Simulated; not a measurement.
Data:

```
CELL_PARAMETERS angstrom
      3.53808    -3.13097    -0.14894
      3.53808     3.13097    -0.14894
     -1.62798     0.00000     2.98941
ATOMIC_POSITIONS crystal
  Bi 0.25174 0.25174 0.40036
  Bi 0.74826 0.74826 0.59964
```

No spin polarisation.

All numbers come from PBEsol, no SOC. k-mesh 13×13×19 (Γ-centred); smearing 0.1 eV (Fermi–Dirac).

Problem. Predict the space group.

Solution. C2/m (No. 12).

Problem. Estimate the band gap.

Solution. Zero.

Problem. What is the computed stress (xx, yy, zz, yz, xz, xy; compression positive)?

Solution. (0.2, 0.9, -0.8, 0.0, 1.2, 0.0) GPa.

The cells carry an imposed strain or load. Whether these cells are dynamically stable was not tested. The cell was made from Bi (space group Imma, No. 74, after relaxation; the starting cell came from a computed database, its experimental status unchecked) by this change: tensor shear ε_xz = −3.36 %. This is not the structure that Bi has at room temperature and ambient pressure.
